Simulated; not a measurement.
# SiC, alloy series

Take SiC in the wurtzite structure (space group P6_3mc, No. 186; a = 3.076 Å, c = 5.048 Å) as the base.

The other end (x = 1) is PtC in the wurtzite structure (space group P6_3mc, No. 186; a hypothetical phase, not in the database extracts checked): 12.72 Å³/atom, gap zero; this end may not be an ambient phase.

Pt replaces a fraction x of Si; each row is one arrangement (x, atoms in the cell, starting space group or random), fully relaxed.

Computed with PBEsol (PAW, scalar-relativistic without spin-orbit coupling), earlier PAW set.

Candidates:
(a) x(Pt) = 0.5, 8 atoms, P3m1
(b) x(Pt) = 0.5, 8 atoms, Pmn2_1
(c) x(Pt) = 0.5, 4 atoms, P3m1

Notes on the quantities. mixing energy: to 0.01 eV only: unlike meshes or grids; against an end that may be hypothetical.

Problem. Order them by mixing energy, lowest first.

Solution. (a) x(Pt) = 0.5, 8 atoms, P3m1 (+0.06 eV/atom), (c) x(Pt) = 0.5, 4 atoms, P3m1 (+0.10 eV/atom), (b) x(Pt) = 0.5, 8 atoms, Pmn2_1 (+0.14 eV/atom)

Each cell is one ordered arrangement of few atoms, which overstates ordering effects compared with a random alloy. Whether these cells are dynamically stable was not tested. All final runs are without spin polarisation.
